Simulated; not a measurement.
Structure of amorphous Si$_{30}$N$_{44}$Ti$_{3}$ (periodic cell): The frame is taken from the quench, at a set temperature of 300 K (mean kinetic temperature of the stretch 336 K), run with the CHGNet potential and a short-range wall. N atoms were pushed apart under 1.9 Å during the dynamics, to hinder bonds among them. The volume is set by the preparation, not predicted. It is a model cell: composition and starting density were chosen by hand, and all elements were melted together. The stretch lasted under a few ps.

```xyz
77
Lattice="9.5522 0.0000 0.0000 0.0000 9.5522 0.0000 0.0000 0.0000 9.5522" Properties=species:S:1:pos:R:3 pbc="T T T"
Si     7.4036     9.4565     7.1467
Si     7.6012     4.5874     4.7665
Si     0.2476     5.9548     0.3151
Si     8.0514     3.0148     7.3590
Si     5.1678     7.9736     5.8114
Si     0.8155     8.4541     6.2901
Si     5.6937     9.2517     3.3722
Si     3.7779     3.4129     7.3574
Si     1.1325     1.5765     7.6508
Si     1.5037     3.6346     1.2856
Si     7.1479     5.8352     2.0181
Si     8.7361     2.0977     0.4637
Si     6.1139     7.5521     9.1169
Si     4.4729     7.6395     1.2384
Si     5.9893     3.3551     0.0646
Si     6.0989     0.5430     0.5758
Si     2.9979     5.4316     3.1107
Si     8.5769     7.1458     8.2129
Si     3.3383     1.6442     0.0659
Si     0.5518     3.3931     3.4637
Si     6.0139     5.3987     7.3015
Si     3.1340     7.8612     3.7736
Si     5.9500     2.1552     5.3987
Si     2.9293     6.1112     6.2095
Si     0.8898     9.2087     0.2613
Si     7.8653     7.7374     4.6560
Si     3.3768     8.3704     8.0534
Si     5.5661     3.7052     2.9781
Si     1.0252     4.4911     7.9367
Si     8.5394     0.2088     2.3919
N      7.4457     8.8520     3.3736
N      5.0305     9.3223     1.6847
N      4.7312     6.2868     6.4273
N      7.2332     4.3913     6.4643
N      6.9772     6.5221     8.1474
N      2.6458     9.4034     3.9232
N      6.6494     3.2147     4.2395
N      2.6064     2.3338     1.4059
N      0.0181     2.9522     1.7091
N      0.0134     7.7698     4.8690
N      4.2454     9.1211     6.8321
N      5.2159     0.9778     4.3475
N      1.5276     4.7378     0.0322
N      4.3897     7.5450     9.1112
N      5.0962     1.8690     0.0974
N      3.1687     6.9842     2.2305
N      7.5512     1.0879     1.3343
N      8.9043     8.5422     7.2348
N      2.3304     6.3770     4.5424
N      9.3906     5.6666     8.1706
N      1.5260     0.4888     6.4532
N      6.0911     6.8929     1.1938
N      9.2548     4.3970     4.4897
N      4.8547     7.9249     4.0910
N      8.7946     5.9804     1.6950
N      5.0697     4.2878     8.3879
N      7.4191     6.1322     3.9277
N      2.6628     2.3759     8.2528
N      2.5595     9.4859     9.2500
N      7.5668     2.9458     9.0477
N      0.5404     9.4932     1.9449
N      4.4039     2.5198     6.0949
N      0.1838     7.6833     9.5423
N      1.5412     2.2057     4.0823
N      6.4102     4.1606     1.5501
N      4.1728     4.3884     3.3866
N      2.4900     4.6038     6.9589
N      0.2208     2.9851     7.3602
N      2.1419     7.4858     7.0558
N      1.5036     4.6848     2.7403
N      0.2304     1.0622     9.1544
N      6.8540     8.3319     5.9384
N      7.3001     1.6021     6.5685
N      6.8146     9.1977     8.7739
Ti     0.1742     6.0879     3.6697
Ti     3.4022     0.7957     5.5023
Ti     1.9618     1.1783     2.7681
```

Level of theory: PBE, scalar-relativistic without spin-orbit coupling (plane waves to 420 eV, PAW). Sampling: the zone centre alone; Fermi-Dirac width 0.02 eV; no spin polarisation.

Q: What static pressure (without the ions' kinetic part) does the frame have on this sampling and cutoff?

A: 2.24 GPa

Q: What forces act on the atoms?

A: 
```json
[
 {"atom": "Si1", "Fx": "0.82", "Fy": "0.72", "Fz": "-0.60"},
 {"atom": "Si2", "Fx": "-0.56", "Fy": "-1.03", "Fz": "1.72"},
 {"atom": "Si3", "Fx": "1.26", "Fy": "0.81", "Fz": "0.01"},
 {"atom": "Si4", "Fx": "-1.29", "Fy": "0.14", "Fz": "-0.31"},
 {"atom": "Si5", "Fx": "-0.11", "Fy": "-0.84", "Fz": "0.67"},
 {"atom": "Si6", "Fx": "0.43", "Fy": "0.62", "Fz": "1.06"},
 {"atom": "Si7", "Fx": "-0.45", "Fy": "0.32", "Fz": "-0.74"},
 {"atom": "Si8", "Fx": "-1.20", "Fy": "1.06", "Fz": "1.25"},
 {"atom": "Si9", "Fx": "0.90", "Fy": "0.56", "Fz": "2.04"},
 {"atom": "Si10", "Fx": "1.57", "Fy": "0.39", "Fz": "-0.55"},
 {"atom": "Si11", "Fx": "-0.20", "Fy": "0.00", "Fz": "-0.42"},
 {"atom": "Si12", "Fx": "-1.69", "Fy": "-0.06", "Fz": "0.55"},
 {"atom": "Si13", "Fx": "0.17", "Fy": "0.61", "Fz": "0.15"},
 {"atom": "Si14", "Fx": "-0.60", "Fy": "-0.26", "Fz": "2.37"},
 {"atom": "Si15", "Fx": "-0.43", "Fy": "1.02", "Fz": "-1.97"},
 {"atom": "Si16", "Fx": "0.28", "Fy": "0.87", "Fz": "-0.82"},
 {"atom": "Si17", "Fx": "-0.91", "Fy": "1.33", "Fz": "0.50"},
 {"atom": "Si18", "Fx": "2.63", "Fy": "1.37", "Fz": "-1.27"},
 {"atom": "Si19", "Fx": "-0.40", "Fy": "-1.80", "Fz": "-0.80"},
 {"atom": "Si20", "Fx": "0.00", "Fy": "-0.53", "Fz": "-0.09"},
 {"atom": "Si21", "Fx": "-1.30", "Fy": "-1.85", "Fz": "0.18"},
 {"atom": "Si22", "Fx": "0.67", "Fy": "-1.90", "Fz": "-0.84"},
 {"atom": "Si23", "Fx": "-0.58", "Fy": "-1.53", "Fz": "0.75"},
 {"atom": "Si24", "Fx": "-0.36", "Fy": "-0.19", "Fz": "1.46"},
 {"atom": "Si25", "Fx": "0.79", "Fy": "-0.44", "Fz": "0.22"},
 {"atom": "Si26", "Fx": "-0.72", "Fy": "1.23", "Fz": "-0.07"},
 {"atom": "Si27", "Fx": "-3.44", "Fy": "0.97", "Fz": "0.51"},
 {"atom": "Si28", "Fx": "0.23", "Fy": "-0.03", "Fz": "0.41"},
 {"atom": "Si29", "Fx": "1.13", "Fy": "-1.37", "Fz": "-1.50"},
 {"atom": "Si30", "Fx": "-2.02", "Fy": "-1.60", "Fz": "0.22"},
 {"atom": "N31", "Fx": "0.68", "Fy": "0.84", "Fz": "-0.67"},
 {"atom": "N32", "Fx": "0.13", "Fy": "-1.64", "Fz": "1.15"},
 {"atom": "N33", "Fx": "0.31", "Fy": "1.05", "Fz": "-0.76"},
 {"atom": "N34", "Fx": "-0.10", "Fy": "0.41", "Fz": "0.51"},
 {"atom": "N35", "Fx": "-0.14", "Fy": "0.47", "Fz": "0.23"},
 {"atom": "N36", "Fx": "0.18", "Fy": "0.39", "Fz": "0.82"},
 {"atom": "N37", "Fx": "0.05", "Fy": "1.58", "Fz": "-1.88"},
 {"atom": "N38", "Fx": "1.00", "Fy": "0.76", "Fz": "-0.33"},
 {"atom": "N39", "Fx": "-0.90", "Fy": "-0.27", "Fz": "1.61"},
 {"atom": "N40", "Fx": "-0.29", "Fy": "-1.54", "Fz": "-0.92"},
 {"atom": "N41", "Fx": "1.61", "Fy": "-0.02", "Fz": "-2.58"},
 {"atom": "N42", "Fx": "0.46", "Fy": "0.74", "Fz": "0.47"},
 {"atom": "N43", "Fx": "-0.31", "Fy": "0.43", "Fz": "1.05"},
 {"atom": "N44", "Fx": "0.55", "Fy": "-0.51", "Fz": "-0.54"},
 {"atom": "N45", "Fx": "-0.23", "Fy": "-0.10", "Fz": "0.52"},
 {"atom": "N46", "Fx": "0.72", "Fy": "0.28", "Fz": "-0.62"},
 {"atom": "N47", "Fx": "1.04", "Fy": "0.20", "Fz": "1.19"},
 {"atom": "N48", "Fx": "0.30", "Fy": "0.07", "Fz": "0.48"},
 {"atom": "N49", "Fx": "1.63", "Fy": "0.45", "Fz": "-0.59"},
 {"atom": "N50", "Fx": "-0.68", "Fy": "-0.34", "Fz": "-0.72"},
 {"atom": "N51", "Fx": "0.09", "Fy": "-0.55", "Fz": "-1.03"},
 {"atom": "N52", "Fx": "0.01", "Fy": "0.41", "Fz": "0.47"},
 {"atom": "N53", "Fx": "-0.42", "Fy": "0.33", "Fz": "0.33"},
 {"atom": "N54", "Fx": "-0.07", "Fy": "-0.89", "Fz": "1.32"},
 {"atom": "N55", "Fx": "0.43", "Fy": "-0.71", "Fz": "1.41"},
 {"atom": "N56", "Fx": "0.64", "Fy": "-0.35", "Fz": "-0.96"},
 {"atom": "N57", "Fx": "-0.18", "Fy": "-0.18", "Fz": "-0.46"},
 {"atom": "N58", "Fx": "0.31", "Fy": "0.34", "Fz": "-1.03"},
 {"atom": "N59", "Fx": "0.90", "Fy": "-0.47", "Fz": "0.57"},
 {"atom": "N60", "Fx": "1.14", "Fy": "0.59", "Fz": "-1.23"},
 {"atom": "N61", "Fx": "0.53", "Fy": "0.09", "Fz": "1.48"},
 {"atom": "N62", "Fx": "0.61", "Fy": "-0.10", "Fz": "-0.31"},
 {"atom": "N63", "Fx": "-0.50", "Fy": "-0.93", "Fz": "-0.37"},
 {"atom": "N64", "Fx": "-1.04", "Fy": "1.02", "Fz": "1.32"},
 {"atom": "N65", "Fx": "-0.33", "Fy": "0.71", "Fz": "1.83"},
 {"atom": "N66", "Fx": "1.42", "Fy": "-0.94", "Fz": "0.02"},
 {"atom": "N67", "Fx": "0.54", "Fy": "1.17", "Fz": "-0.78"},
 {"atom": "N68", "Fx": "-0.65", "Fy": "2.07", "Fz": "-0.23"},
 {"atom": "N69", "Fx": "0.21", "Fy": "-0.75", "Fz": "-0.60"},
 {"atom": "N70", "Fx": "0.43", "Fy": "0.16", "Fz": "-0.94"},
 {"atom": "N71", "Fx": "-0.19", "Fy": "1.12", "Fz": "-2.42"},
 {"atom": "N72", "Fx": "-1.78", "Fy": "-0.40", "Fz": "-0.49"},
 {"atom": "N73", "Fx": "-0.54", "Fy": "-0.50", "Fz": "-0.47"},
 {"atom": "N74", "Fx": "-2.00", "Fy": "-1.64", "Fz": "0.94"},
 {"atom": "Ti75", "Fx": "0.79", "Fy": "-0.15", "Fz": "-1.09"},
 {"atom": "Ti76", "Fx": "-0.30", "Fy": "1.14", "Fz": "0.59"},
 {"atom": "Ti77", "Fx": "-0.69", "Fy": "-2.43", "Fz": "-0.37"}
]
```
(forces in eV/Å)
